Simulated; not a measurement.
Structure of amorphous Si24O47Cl2 (periodic cell): The frame is taken from the quench, at a set temperature of 300 K (mean kinetic temperature of the stretch 324 K), run with the CHGNet potential and a short-range wall. Anions were pushed apart under 1.9 Å during the dynamics, to hinder bonds among them. The volume is set by the preparation, not predicted. It is a model cell: composition and starting density were chosen by hand, and all elements were melted together. The stretch lasted under a few ps.

```xyz
73
Lattice="10.4074 0.0000 0.0000 0.0000 10.4074 0.0000 0.0000 0.0000 10.4074" Properties=species:S:1:pos:R:3 pbc="T T T"
Si     3.2375     8.1372     2.4739
Si     0.5710     6.5048     8.0831
Si     5.2913     9.3886     4.3523
Si     9.2871     3.4431     4.5593
Si     6.2911     3.3501     4.2201
Si     1.6543     0.3565     1.5369
Si     7.2611     1.0353     2.8874
Si     3.5513     0.3876     6.3445
Si     8.2821     5.4998     7.5913
Si     0.6310     9.6376     7.0415
Si     7.6524     5.8830     4.6823
Si     2.7732     4.5281     8.1302
Si     3.2819     3.2610     5.4194
Si     2.3843     2.8198     0.1632
Si     6.4649    10.1088     6.7109
Si     1.3413     2.8925     2.9175
Si     8.0480     3.1822     9.1722
Si     9.0711     0.8475     5.3020
Si     7.9282     7.2965     2.1670
Si     9.0552     5.7998    10.2076
Si     9.0025     9.9796     1.1837
Si     5.2565     6.8996     0.5702
Si     8.7148     0.0757     8.7475
Si     5.0955     3.9658    10.0477
O      2.7826     4.3618     6.5346
O      2.1857     9.9900     6.7752
O      4.4581     8.2692     3.5085
O     10.3132     0.1764     8.1332
O      6.1573    10.3215     3.3295
O      8.6828     6.0519     1.3935
O      7.7159     7.2380     3.8014
O      5.5045     5.2894     0.5207
O      0.4993     8.0049     7.3924
O      2.0956     1.2496     0.2124
O      4.3035     4.6160     8.7249
O     10.1571    10.0118     5.6282
O      0.0770     6.4507     9.7531
O      6.5110     7.4938     1.3847
O      1.7161     1.3242     2.8626
O      3.8440     7.2721     1.2069
O      8.0361     6.3867     8.9541
O      8.7458     8.7560     2.1799
O      7.5521     0.6646     5.9812
O      7.5987     2.9774     5.0762
O      6.2888     2.3925     2.9096
O      9.1015     5.0575     4.7009
O      9.8750     2.2899     5.6156
O      8.6195     1.6809     9.1304
O      4.8423     3.2265     4.9547
O      0.1019    10.3859     1.4351
O      9.1029     4.1796     9.9519
O      2.2419     3.5505     4.1416
O      6.4119     4.9699     4.0605
O     10.1859     3.2494     3.2098
O      7.8578     0.7812     1.3755
O      7.8590     3.8986     7.7557
O      7.4973     6.1975     6.2968
O      4.1027    10.3060     4.8935
O      6.1363     8.8836     5.6689
O      1.5190     3.4769     1.3889
O      1.9978     3.3792     9.0536
O      2.0906     6.0021     8.2065
O      8.7947     9.5069    10.0160
O      2.7015     9.5096     1.7568
O      3.9651     3.0644     0.3729
O      6.3977     3.0941     9.7374
O      2.9769     1.8805     6.2756
O      7.4381     9.7506     7.9894
O      4.9682     0.3698     7.1766
O      8.7359     0.8655     3.7151
O      9.9823     5.5479     7.2669
Cl     1.6695     7.2640     3.3716
Cl     5.2015     7.8102     9.1068
```

These are PBE, scalar-relativistic without spin-orbit coupling (plane waves to 420 eV, PAW) values and carry that method's errors. Sampling: the zone centre alone; Fermi-Dirac width 0.02 eV; no spin polarisation.

Task: What static pressure (without the ions' kinetic part) does the frame have on this sampling and cutoff?

Result: -4.8 kbar

Task: Which atoms bear the largest forces, and how large is the r.m.s. force component?

Result: Si17 (2.53 eV/Å along [-0.79, -0.23, 0.56]), Si2 (2.52 eV/Å along [-0.06, 0.63, 0.77]), O66 (2.49 eV/Å along [0.99, -0.07, -0.13]), O44 (2.47 eV/Å along [0.81, 0.26, -0.53]), O71 (2.15 eV/Å along [-0.96, -0.27, 0.04]), O42 (2.13 eV/Å along [-0.36, -0.93, -0.11]), Si4 (2.07 eV/Å along [-0.60, -0.37, 0.71]), O56 (2.07 eV/Å along [0.05, 0.72, -0.70]). The r.m.s. component is 0.80 eV/Å.
